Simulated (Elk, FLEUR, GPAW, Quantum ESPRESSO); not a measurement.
# Code comparison for GdN (Fm-3m, 2 atoms in the cell)

Self-consistent single point.

```yaml
crystal:
  lattice:
    - [0.00000, 2.43398, 2.43398]
    - [2.43398, 0.00000, 2.43398]
    - [2.43398, 2.43398, 0.00000]
  atoms:
    - { symbol: Gd, position: [0.00000, 0.00000, 0.00000], spin: 7.0 }
    - { symbol: N, position: [0.50000, 0.50000, 0.50000] }
```
(The spins are starting values, not results.)

All programs got the same cell, k-point mesh and kind of occupations, and the same starting moments (in FLEUR's words: jspins = 2; fermiSmearingEnergy = 0.00036749 Htr; mesh (inpgen div1-3) = 6 6 6); potentials, basis and cutoffs are each program's usual ones.

```csv
code,model,size of the net moment (μB/atom),cutoff
FLEUR,"PBE, all-electron FLAPW (FLEUR), scalar-relativistic valence",3.50,Kmax 3.9 1/bohr
GPAW,"PBE, GPAW PAW datasets PBE (gpaw-data 1.0.1)",3.50,950 eV
Quantum ESPRESSO,"PBE, SSSP 1.1.2 efficiency (PBE) pseudopotentials",3.50,50 Ry
Elk,"PBE, all-electron FP-LAPW, Elk's shipped species files, APW+lo basis with extra local orbitals",3.50,rgkmax 8
```

The spread over the programs that give each value: size of the net moment within 0.00 μB/atom.

The starting cell has typed, rounded lattice constants, without a prior relaxation at this level. Its lattice was rescaled by a random factor within 2.5 % of one. On FLEUR's run: Spin-orbit coupling is off. With one magnetic atom in the cell only a parallel order is possible. With U or open f shells several self-consistent states can exist. The f electrons are in the valence without U or exact exchange, which can misplace them near the Fermi level. Spin-orbit terms, which matter for f shells, are left out. Values depend on the basis (sphere radii, cutoffs, local orbitals), which need not be converged.

Task: Why do the programs agree on the net moment, and what cannot be compared?

Result: The half-filled 4f shell of Gd³⁺ holds seven parallel spins and the 2p shell of N³⁻ is full, so the cell carries about 7 μB, or 3.50 μB per atom. The choice of potentials and basis hardly changes this count. The zero of total energies and Fermi levels follows the potentials and each program's conventions, so they are not compared here. FLEUR and Elk treat all electrons, but the usual bases taken here (sphere radii, linearisation, local orbitals, empty states) were not tested for convergence, so the values are no reference for the others. Site moments depend on each program's spheres or projections; the total moment of the cell does not.

Left out of this page: unnamed code (with a known weakness of the program).
